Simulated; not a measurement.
Take Pb in the fcc (Cu type) structure (space group Fm-3m, No. 225; a = 4.934 Å; relaxed with 0.1 eV smearing) as the base. Axes: x, y, z lie along the cube axes.

Calculations: Kohn–Sham DFT with the PBEsol functional, run with PAW and 420 eV plane waves, spin-orbit coupling left out.

The change: the cell is scaled by 1.0200 in all directions, atoms relaxed at fixed cell.

Predict the stress tensor and what it implies for the stiffness.

Stress of the strained cell less that of the base (GPa, compression positive):
```
   -2.4     0.0     0.0
    0.0    -2.4     0.0
    0.0     0.0    -2.4
```

Then B = −ΔP/(ΔV/V₀) with ΔV/V₀ = 0.0612 gives secant stiffness values (nonlinear terms included at this strain): B ≈ 40 GPa.

As a check, the harmonic strain energy −½ V₀ Δσ:ε is 14 meV/atom; the computed energy rise is 15 meV/atom.

Whether these cells are dynamically stable was not tested.
